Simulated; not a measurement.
Substrate model: Si(100) 2x1 dimer surface, one row of 4 dimers, 5 layers, bottom layer H-capped and fixed, every top atom capped by H; cell 7.7 x 15.3 Å; about 5 Å thick over its heavy atoms, 24 atoms held; the lower dihydride is canted and the layers over it are shifted sideways by a few tenths of an Å, alike in all states. These are PBE-D3(BJ) (plane waves to 420 eV, PAW) values and carry that method's errors. k mesh 2 x 1 x 1. The slab states were run without spin polarisation. A thicker slab, a larger cell or a denser mesh can move such energies by a tenth of an eV or more. Energies are static: no zero-point or thermal part. Relaxed states are local minima reached from one prepared geometry each.

End state of this step: the surface fragment of SiCl4 exchanges a second ligand with a neighbouring Si-H group. Atoms near the product:

```
atom     x (Å)   y (Å)   z (Å)
------  ------  ------  ------
Si(32)   1.664   8.308   7.477
Si(34)  -3.547   8.303   7.501
Si(36)   1.057  10.281   6.381
H(61)    0.183   9.025   9.287
H(62)    1.109  12.164   9.024
H(63)   -3.023  12.174   9.025
Si(a0)   2.911   8.297   9.462
Cl(a2)  -0.908   9.565   9.797
Cl(a3)   2.851   6.610  10.650
Cl(a4)   2.926   9.981  10.653
```

Q: What energy does it take to move HCl into the gas, one a cell, with the surface relaxed behind it, and what are its closest contacts before it leaves?

A: 0.33 eV. Its closest contact to the surface is H(61) to Si(32) at 2.45 Å. That is longer than a Si-H bond but shorter than a plain van der Waals contact: HCl is still a whole molecule, with its H end turned to the surface.
